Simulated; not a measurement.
Take Al₂Au (space group Fm-3m, No. 225; a = 6.061 Å; relaxed with 0.1 eV smearing) as the base. Axes: x, y, z lie along the cube axes.

Computed with PBE (plane waves to 420 eV, PAW, spin-orbit coupling left out).

The change: the cell is compressed by 2.50 % along z with no lateral relaxation, atoms relaxed at fixed cell.

Problem. Predict the stress tensor and what it implies for the stiffness.

Solution. Stress of the strained cell less that of the base (GPa, compression positive):
```
    2.3     0.0     0.0
    0.0     2.3     0.0
    0.0     0.0     3.8
```

Then −Δσ_ii/ε with ε = -0.0250 gives secant stiffness values (nonlinear terms included at this strain): C33 ≈ 151 GPa, C13 ≈ 94 GPa and C23 ≈ 94 GPa.

As a check, the harmonic strain energy −½ V₀ Δσ:ε is 5.5 meV/atom; the computed energy rise is 5.3 meV/atom.

Whether these cells are dynamically stable was not tested.

The program is a first-principles code.
